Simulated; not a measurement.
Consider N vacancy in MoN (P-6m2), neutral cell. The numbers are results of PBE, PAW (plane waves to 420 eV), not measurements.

Settings: 54 host sites, the relaxed PBE lattice, a 2×2×2 k-point mesh shifted by half a step along c, smearing 0.10 eV, spin-restricted, no image-charge correction. Energies are static. The host's phase is taken as given; its stability against other phases was not computed. Forms of the defect that were not tried may lie lower.

Barriers: single points on a 4×4×4 k-point mesh shifted by half a step along c at the bands' geometries.

Relaxed starting cell (atoms counted from 1):

```
CELL_PARAMETERS angstrom
      8.61913     0.00000     0.00000
     -4.30956     7.46438     0.00000
      0.00000     0.00000     8.54802
ATOMIC_POSITIONS crystal
  Mo 0.99999 0.99993 0.00173
  Mo 0.99998 0.99993 0.33323
  Mo 0.00061 0.00026 0.66746
  Mo 0.99992 0.33260 0.00088
  Mo 0.99998 0.33262 0.33390
  Mo 0.99914 0.33342 0.66744
  Mo 0.99997 0.66724 0.00099
  Mo 0.99994 0.66723 0.33402
  Mo 0.99915 0.66564 0.66749
  Mo 0.33267 0.99994 0.00174
  Mo 0.33263 0.99997 0.33321
  Mo 0.33232 0.00024 0.66745
  Mo 0.33262 0.33255 0.00177
  Mo 0.33264 0.33263 0.33326
  Mo 0.33231 0.33197 0.66752
  Mo 0.33320 0.66656 0.00097
  Mo 0.33321 0.66654 0.33397
  Mo 0.33289 0.66641 0.66747
  Mo 0.66602 0.99937 0.00099
  Mo 0.66602 0.99934 0.33401
  Mo 0.66618 0.99967 0.66749
  Mo 0.66533 0.33263 0.00092
  Mo 0.66535 0.33262 0.33393
  Mo 0.66694 0.33342 0.66743
  Mo 0.66604 0.66658 0.00092
  Mo 0.66600 0.66653 0.33392
  Mo 0.66616 0.66640 0.66743
  N  0.22176 0.11084 0.49355
  N  0.22177 0.11081 0.84147
  N  0.22391 0.44213 0.16752
  N  0.22083 0.44396 0.50123
  N  0.22082 0.44394 0.83388
  N  0.22392 0.78169 0.16745
  N  0.22083 0.77679 0.50111
  N  0.22080 0.77678 0.83378
  N  0.55091 0.10865 0.16753
  N  0.55577 0.11175 0.50118
  N  0.55585 0.11178 0.83383
  N  0.55091 0.44216 0.16744
  N  0.55579 0.44396 0.50110
  N  0.55577 0.44391 0.83378
  N  0.55508 0.77750 0.16741
  N  0.55510 0.77750 0.49990
  N  0.55507 0.77750 0.83493
  N  0.89041 0.10866 0.16741
  N  0.88863 0.11175 0.50105
  N  0.88865 0.11175 0.83373
  N  0.88842 0.44416 0.16734
  N  0.88840 0.44412 0.49981
  N  0.88844 0.44420 0.83489
  N  0.89044 0.78169 0.16753
  N  0.88866 0.77681 0.50123
  N  0.88861 0.77675 0.83388
```

End state 1 differs by these moves (Å; atoms that move under 0.08 Å are left out):

```tsv
atom	element	Δx	Δy	Δz
28	N	0.00	0.00	-2.72
29	N	0.00	0.00	-0.12
```

Predict the forward and backward barriers to end state 1 from PBE, PAW.

forward 2.11 eV, backward 2.11 eV; at the saddle point atom 28 has neighbours 3 Mo at 1.87 Å. The saddle point's order was not checked, and it lies on a symmetry element of the cell, where a band can be held.
